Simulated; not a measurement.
Seebeck coefficient (μV/K, mean over directions) of n-type LiF (Fm-3m) against carrier density, PBEsol, rigid bands run with an electronic-structure code. Computed gap 9.05 eV; densities at which minority carriers matter at this gap, or further valleys turn the trend, are left out. Conductivity mass 0.90 mₑ (harmonic mean over directions), N_c = 2.1e19 cm⁻³ at 300 K.

| electron density | 300 K | 500 K |
|---|---|---|
| 1e16 cm⁻³ | -875 | [?] |
| 1e17 cm⁻³ | -677 | -743 |
| 1e18 cm⁻³ | [?] | -545 |
| 3e18 cm⁻³ | -385 | -451 |
| 1e19 cm⁻³ | -283 | -348 |
| 3e19 cm⁻³ | -196 | -257 |
| 1e20 cm⁻³ | [?] | -164 |
| 3e20 cm⁻³ | -60 | -95 |
| 1e21 cm⁻³ | -28 | -46 |

Q: Fill in the missing entries.

A: 
- 1e16 cm⁻³, 500 K: -942
- 1e18 cm⁻³, 300 K: -479
- 1e20 cm⁻³, 300 K: -113

Rigid bands with a gap fixed in temperature, one relaxation time for all states, no polarons or phonon drag, and whether or not such doping can be reached. Spin-orbit coupling is left out.
